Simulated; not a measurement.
The reference is Fe₂O₃ in the corundum structure (space group R-3c, No. 167; ferromagnetic, in a low-spin state of Fe).

```
Fe2O3
1.0
    2.38682     1.37803     4.43722
   -2.38682     1.37803     4.43722
    0.00000    -2.75606     4.43722
Fe O
4 6
Cartesian
  0.00000   0.00000   4.59933
  0.00000   0.00000   2.05650
  0.00000   0.00000   8.71233
  0.00000   0.00000  11.25516
 -0.89211   1.37803   7.76514
 -0.74736  -1.46160   7.76514
  1.63946   0.08357   7.76514
  0.89211  -1.37803   5.54653
  0.74736   1.46160   5.54653
 -1.63946  -0.08357   5.54653
```

Method: PBE (PAW; 420 eV plane waves; no SOC), earlier PAW set.

Before the change:

| Property | Result |
|---|---|
| Largest site moment | 0.86 μB |
| Pressure | 0.0 GPa |

The change: an isotropic linear strain of −0.89 %, atoms relaxed at fixed cell.

Q: How does this affect the energy relative to the base?

A: The energy grows by 5.1 meV/atom.

Q: Estimate the effect on the largest site moment.

A: The largest site moment is nearly the same (0.86 μB against 0.85 μB).

Q: Predict the new pressure.

A: The pressure (mean of the normal stresses, compression positive) goes from zero to 7.3 GPa.

Stability against distortions was not tested. No Hubbard U is applied and the magnetic state is the run's own (Fe2O3 ferromagnetic); antiferromagnetic orders, some of which fit this same cell, were not tried and can change all the values above. In its common phase, real Fe2O3 is a high-spin antiferromagnetic insulator at low temperature, with much larger moments and a larger volume than this low-spin state.
